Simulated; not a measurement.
**Effect of tensor shear ε_xy = +1.71 % on Rh**

Consider Rh in the fcc (Cu type) structure (space group Fm-3m, No. 225; a = 3.8320 Å; relaxed with 0.1 eV smearing). Axes: x, y, z lie along the cube axes.

It is then changed as follows: tensor shear ε_xy = +1.71 % (engineering shear γ = 0.0342); the atoms relax in the strained cell.

Calculations: PBE, without spin-orbit coupling. k-mesh 29×29×29 (Γ-centred); smearing 0.1 eV (Fermi–Dirac).

Volume per atom: 14.06 Å³ (base 14.07 Å³)
Shortest interatomic distance: 5.033 bohr (base 5.120 bohr)
Energy relative to the base (free energy F): +9.3 meV/atom
Pressure (mean of the normal stresses, compression positive): 0.4 GPa (base 0.0 GPa)
Band gap: zero (base zero)
Stress (xx, yy, zz, yz, xz, xy; compression positive): (0.6, 0.6, 0.0, 0.0, 0.0, -6.2) GPa

No phonon test of stability was made. All final runs are without spin polarisation.
